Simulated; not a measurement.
# Ta2N under a change: N on a Ta site (antisite), symmetric start

Start from a 24-atom supercell of Ta2N in the anti-CdI2 type structure (space group P-3m1, No. 164; a = 3.0502 Å, c = 4.7996 Å) at its relaxed geometry.

The change: a neutral N on a Ta site (antisite), symmetric start, atoms relaxed at fixed cell.

Method: PBEsol-D3(BJ), no spin-orbit coupling, earlier PAW set. Γ-centred 7×7×7 mesh, Fermi–Dirac width 0.05 eV.

| quantity | base | changed | shift |
|---|---|---|---|
| pressure | 0.0 GPa | 0.0 GPa | 0.0 GPa |

The zero shift in pressure is a cancellation in the mean, not an absence of stress: with compression positive, the changed cell has a normal stress of −1.3 GPa along c and 0.5 to 0.7 GPa in the plane, while the base is nearly stress-free.

The cell is small, so the values are those of an ordered compound at a high defect concentration; dilute-limit values will differ. The defect started on the symmetric site and kept its symmetry, so it may sit on a saddle. The final runs are not spin-polarised. The defect cell is not spin-polarised. The program warned that a D3 coordination switch lies within reach, so dispersion energies are less smooth here.
